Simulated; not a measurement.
CO on the 1x1 (0001) surface of corundum (cut with top plane Al), one in a 1x1 cell, energies for each (20.0 Å²). Energies are against CO(g), without zero-point or thermal terms; each row is named by its start (#2, #3: further inequivalent places of a kind).

Host crystal: corundum, with a band gap (PBE, scalar-relativistic without spin-orbit coupling).

All values below come from PBE (plane waves to 420 eV, PAW).

Set-up: 22 atoms, 6.7 Å thick at the start under the adsorbate (thin: gaps and levels are the slab's own); mesh 6x6x1; 0.01 eV smearing; dipole correction on; 9 atoms held, the rest relaxed; each run with such symmetry as its start has; no spin, no spin-orbit, no U, no dispersion correction.

A negative adsorption energy means that the adsorbate is more stable on the surface than in its reference. Starts that drift may end in the same place. Heights count from the host atoms within 0.3 Å of the top one.

```
starting site                             E_ads (eV)  height (Å)  nearest host atom (Å)                     bonded to  change of the vacuum step (eV)  lateral drift (Å)
----------------------------------------  ----------  ----------  ---------------------  ----------------------------  ------------------------------  -----------------
top Al                                         -0.43        2.36                Al 2.18                            Al                           -1.97                0.0
top O                                          -0.44        2.30                Al 2.18                            Al                           -1.76                1.2
over Al at depth 1.0 Å                          0.00        4.70                 O 4.99  none within bonding distance                           -0.29                0.0
over Al at depth 1.2 Å                          0.00        4.78                 O 5.04  none within bonding distance                           -0.29                0.0
hollow Al-O-O-O over O at depth 2.3 Å          -0.44        2.30                Al 2.18                            Al                           -1.75                1.3
hollow Al-O-O-O over O at depth 2.3 Å #2       -0.43        2.33                Al 2.18                            Al                           -1.85                1.2
bridge O-O (span 2.6 Å)                        -0.44        2.30                Al 2.18                            Al                           -1.76                1.7
```
